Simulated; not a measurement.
A 47-atom cell of Ru vacancy + Mo on the Ru site in hcp Ru, charge 0, off equilibrium (a step of a relaxation). The numbers are results of PBE, PAW (plane waves to 420 eV), not measurements. 4×4×4 shifted k-points, no spin polarisation. The relaxation began from host sites. No random moves were made, so the site's symmetry is held.

```
47
Lattice="8.164 0.000 0.000 0.000 9.427 0.000 0.000 0.000 8.586" Properties=species:S:1:pos:R:3 pbc="T T T"
Ru    -0.018     3.098     3.234
Ru     1.327     0.819     3.212
Mo     1.317     3.880     1.073
Ru     0.010     1.558     5.366
Ru    -0.018     3.098     7.499
Ru     1.327     0.819     7.521
Ru     1.348     3.919     5.366
Ru    -0.010     6.294     1.073
Ru     0.001     7.888     3.220
Ru     1.354     5.501     3.230
Ru     1.356     8.663     1.073
Ru    -0.012     6.295     5.366
Ru     0.001     7.888     7.512
Ru     1.354     5.501     7.503
Ru     1.366     8.656     5.366
Ru     2.766     1.544     1.073
Ru     2.711     3.126     3.240
Ru     4.091     0.776     3.224
Ru     4.078     3.939     1.073
Ru     2.707     1.546     5.366
Ru     2.711     3.126     7.493
Ru     4.091     0.776     7.509
Ru     4.087     3.926     5.366
Ru     2.698     6.297     1.073
Ru     2.719     7.860     3.217
Ru     4.075     5.497     3.221
Ru     4.096     8.640     1.073
Ru     2.727     6.284     5.366
Ru     2.719     7.860     7.516
Ru     4.075     5.497     7.512
Ru     4.088     8.642     5.366
Ru     5.421     1.562     1.073
Ru     5.453     3.131     3.223
Ru     6.838     0.812     3.214
Ru     6.795     3.909     1.073
Ru     5.455     1.559     5.366
Ru     5.453     3.131     7.510
Ru     6.838     0.812     7.519
Ru     6.819     3.933     5.366
Ru     5.473     6.294     1.073
Ru     5.454     7.856     3.216
Ru     6.811     5.497     3.220
Ru     6.819     8.671     1.073
Ru     5.448     6.288     5.366
Ru     5.454     7.856     7.517
Ru     6.811     5.497     7.513
Ru     6.798     8.663     5.366
```

Problem. Which atoms (counted from 1) feel the largest forces, and how much energy is released by the end of this relaxation?

Solution. 
```json
[
 {"atom": "Ru13", "Fx": "0.01", "Fy": "-0.21", "Fz": "-0.01", "size (eV/Å)": "0.21"},
 {"atom": "Ru9", "Fx": "0.01", "Fy": "-0.21", "Fz": "0.01", "size (eV/Å)": "0.21"},
 {"atom": "Ru1", "Fx": "0.08", "Fy": "0.17", "Fz": "-0.09", "size (eV/Å)": "0.21"},
 {"atom": "Ru5", "Fx": "0.08", "Fy": "0.17", "Fz": "0.09", "size (eV/Å)": "0.21"}
]
```
Relaxation lowers the energy by 0.023 eV.
